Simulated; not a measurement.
ZnGeP2, pressure series

The parent structure is ZnGeP2 in the chalcopyrite structure (space group I-42d, No. 122; a = 5.424 Å, c = 10.709 Å).

Cell and atoms are relaxed at each pressure.

Level of theory: PBEsol/PAW, without spin-orbit coupling.

```csv
P (GPa),V (Å³/atom)
-0.99,19.936
0.30,19.624
0.70,19.532
1.50,19.356
3.01,19.046
5.00,18.674
7.50,18.256
10.00,17.883
```

Task: Fit a third-order Birch–Murnaghan equation of state.

Result: Least squares on P(V) = (3B₀/2)[(V₀/V)^(7/3) − (V₀/V)^(5/3)]·[1 + (3/4)(B₀′ − 4)((V₀/V)^(2/3) − 1)] gives V₀ = 19.69 Å³/atom, B₀ = 83 GPa and B₀′ = 4.5.

Between the base and pressure 10 GPa the gap moves from 1.07 eV to 0.90 eV, a mean slope of -16 meV/GPa.

Load acts through the strain it causes; cell and atoms are relaxed under it. No phonon test of stability was made. No other phases were tried under pressure.
